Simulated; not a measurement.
Thickness series in ZrN

Take ZrN in the rock salt structure (space group Fm-3m, No. 225; a = 4.595 Å) as the base. Axes: x, y, z lie along the cube axes.

Free-standing slabs normal to the z axis with 15 Å of vacuum; in-plane cell held at bulk.

The values are results of PBE/PAW, no spin-orbit coupling, not measurements.

Candidates:
(a) 2 layers
(b) 7 layers
(c) 6 layers
(d) 1 layer

Before the change:

The shortest interatomic distance comes out as 229.7 pm.

Task: Order them by shortest interatomic distance, highest first.

Result: (d) 1 layer (229.7 pm), (a) 2 layers (224.2 pm), (b) 7 layers (216.8 pm), (c) 6 layers (214.2 pm)

Relaxations keep the symmetry of their start, so a distortion to a lower symmetry or another phase is not found.
